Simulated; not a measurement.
**CdTe under a change: electrons 7.0×10^20 cm⁻³**

Take CdTe in the zinc blende structure (space group F-43m, No. 216; a = 6.618 Å) as the base.

One thing is altered: 0.0507 electrons added to each cell, a density of 7.0×10^20 cm⁻³, with a uniform compensating background at fixed cell and a 300 K Fermi–Dirac width.

Computed with DFT with PBE, PAW potentials and a 420 eV plane-wave cutoff, spin-orbit coupling left out. Γ-centred 20×20×20 mesh, Fermi–Dirac width 0.0259 eV.

The gap between the host's bands falls by 0.01 eV (0.59 eV → 0.57 eV) and the gap character remains direct at Γ. The valley order (the lowest conduction-band minima on the path, energy above the VBM, named in the base's zone) goes from Γ 0.59 eV; L along ⟨111⟩ 1.76 eV to Γ 0.57 eV; L along ⟨111⟩ 1.75 eV and the Fermi level relative to the doped band's edge (positive inside the band; to 0.05 eV) comes out as +1.25 eV.

Final structure:

```
CdTe
1.0
    0.00000     3.30902     3.30902
    3.30902     0.00000     3.30902
    3.30902     3.30902     0.00000
Te Cd
1 1
Direct
  0.75000   0.75000   0.75000
  0.00000   0.00000   0.00000
```
Cell charge -0.050726.

Cost of the whole job for the changed cell (relaxation, final SCF and bands): roughly 70 core-seconds.

Charged cell with a jellium background: band edges are those of the host's band count, and energies are not comparable with the neutral cell. Spin-orbit coupling is missing from the scalar runs, and it is large for Te. Each relaxation kept the symmetry of its starting cell; stability was not tested.
